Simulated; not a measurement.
Take NbN in the rock salt structure (space group Fm-3m, No. 225; a = 4.4113 Å) as the base. Axes: x, y, z lie along the cube axes.

Computed with DFT with r2SCAN, PAW potentials and a 500 eV plane-wave cutoff, no spin-orbit coupling.

For the base:

The pressure is 0.0 GPa and the shortest interatomic distance comes out as 2.206 Å.

Perturbation: uniaxial strain ε_yy = +2.16 %, all other strain components held at zero; the atoms relax in the strained cell.

What happens to the energy relative to the base?

The energy goes up by 9.6 meV/atom.

What does the calculation give for the pressure after the change?

The pressure (mean of the normal stresses, compression positive) goes from zero to -6.3 GPa.

What does the calculation give for the shortest interatomic distance after the change?

The shortest interatomic distance remains 2.206 Å.

Without a gap, meshes like the base's 18×18×18 leave anisotropic stresses uncertain by several tenths of a GPa, and small strain energies with them. Stability against distortions was not tested. The final runs are not spin-polarised.
